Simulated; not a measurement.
Starting geometry of a relaxation of a model of amorphous Si₂₀O₃₀C₁₀H₂₀, as a machine-learned potential (CHGNet) left it. It is a model cell: composition and starting density were chosen by hand, and all elements were melted together.

```
CH2O3Si2
1.0
   10.70471     0.00000     0.00000
    0.00000    10.70471     0.00000
    0.00000     0.00000    10.70471
Si O C H
20 30 10 20
Direct
  0.79826   0.69964   0.01521
  0.58794   0.16178   0.37454
  0.30482   0.57013   0.34014
  0.79786   0.61978   0.48834
  0.29295   0.98095   0.17387
  0.02291   0.99299   0.45470
  0.29170   0.52792   0.05451
  0.00884   0.49560   0.00683
  0.82902   0.34029   0.41489
  0.01652   0.98838   0.16121
  0.58088   0.01259   0.10570
  0.22983   0.79730   0.50600
  0.99607   0.33548   0.66840
  0.67989   0.26666   0.94950
  0.49123   0.90972   0.49612
  0.53185   0.54970   0.54354
  0.38290   0.32504   0.45855
  0.43666   0.15334   0.96489
  0.42327   0.76140   0.71786
  0.80897   0.18037   0.18028
  0.55170   0.60445   0.29458
  0.68268   0.54901   0.56215
  0.74776   0.75661   0.43727
  0.15661   0.51508   0.97917
  0.22297   0.67044   0.42060
  0.91483   0.09354   0.11198
  0.33908   0.89697   0.46110
  0.10442   0.43992   0.65279
  0.28866   0.42436   0.38613
  0.34359   0.10069   0.85573
  0.55942   0.36980   0.95828
  0.47045   0.25544   0.34893
  0.98018   0.96414   0.30852
  0.40167   0.08457   0.10906
  0.49177   0.88644   0.65106
  0.54416   0.05306   0.47636
  0.94794   0.38129   0.91528
  0.09171   0.86067   0.50007
  0.65037   0.02694   0.84532
  0.82661   0.83669   0.95064
  0.26165   0.58510   0.19490
  0.47832   0.40665   0.54925
  0.75919   0.28477   0.07976
  0.17087   0.68591   0.72330
  0.47771   0.62961   0.66075
  0.15600   0.05616   0.15841
  0.93106   0.62263   0.97963
  0.87657   0.24857   0.29961
  0.90694   0.31986   0.54244
  0.90998   0.63763   0.59073
  0.44818   0.32241   0.99744
  0.67330   0.08408   0.23889
  0.83208   0.50502   0.36090
  0.75965   0.32388   0.80323
  0.30458   0.20724   0.55573
  0.36682   0.37451   0.07974
  0.47458   0.60058   0.38045
  0.25301   0.74959   0.67312
  0.60889   0.10338   0.95152
  0.89315   0.35351   0.80878
  0.71987   0.00108   0.28159
  0.24246   0.25242   0.62336
  0.06304   0.21378   0.67683
  0.25008   0.14060   0.49959
  0.34614   0.32186   0.16535
  0.89957   0.98532   0.52490
  0.25423   0.11593   0.86308
  0.74164   0.25382   0.72941
  0.10838   0.52837   0.67697
  0.75654   0.89055   0.92540
  0.97201   0.70291   0.57570
  0.70970   0.40911   0.77352
  0.58222   0.99137   0.79434
  0.69213   0.26293   0.43480
  0.76298   0.51454   0.28469
  0.45508   0.77327   0.85324
  0.98745   0.44628   0.13414
  0.37314   0.15397   0.61069
  0.79618   0.82946   0.46256
  0.92418   0.52173   0.31753
```

Calculation: PBE, scalar-relativistic without spin-orbit coupling (plane waves to 420 eV, PAW). Sampling: the zone centre alone; Fermi-Dirac width 0.02 eV; no spin polarisation. One k-point is coarse where levels lie close to the Fermi energy, as here: forces can move by some tenths of an eV/Å on a denser mesh. The cell may change its shape at fixed volume.

Bonds are counted up to Si-Si 2.60 Å, Si-O 1.92 Å, Si-C 2.19 Å, Si-H 1.76 Å, O-O 1.58 Å, O-C 1.66 Å, O-H 1.22 Å, C-C 1.78 Å, C-H 1.32 Å, H-H 0.90 Å. Two cations that share two anions don't count as bonded, nor two that share one unless they lie closer than Si-Si 2.38 Å, Si-C 2.00 Å, C-C 1.63 Å.

Problem. What does the relaxation do?

Solution. The energy falls by 120 meV/atom in 69 steps, and the largest force component goes from 1.95 to 0.023 eV/Å. Self-consistency was reached. Stress components of up to 1.7 GPa stay. Mean coordination at one set of cut-offs (metal atoms count anions alone where O, N, F or Cl are present): Si 3.50 to 3.85, O 1.93 to 1.93, C 3.50 to 3.60, H 1.05 to 1.05. A later run seeded with moments kept them and lay lower, so this end isn't the lowest state found.

Problem. Which 12 atoms move most, and how (Å, apart from the cell's own change and a common shift)?

Solution. 
| atom | dx | dy | dz |
|---|---|---|---|
| H66 | 2.72 | 1.15 | -2.51 |
| Si6 | 1.23 | -0.42 | -2.03 |
| H65 | -1.09 | 0.35 | -1.92 |
| H71 | -1.16 | -0.24 | 1.84 |
| H72 | 0.21 | 0.49 | 1.91 |
| O46 | -0.26 | -0.99 | -1.51 |
| O44 | -0.44 | 1.52 | -0.26 |
| H68 | -0.62 | 0.76 | 1.07 |
| H67 | 1.26 | 0.51 | -0.45 |
| Si5 | -0.46 | -0.88 | -0.90 |
| Si1 | 0.46 | 1.19 | -0.31 |
| O33 | 0.28 | -0.54 | -1.10 |
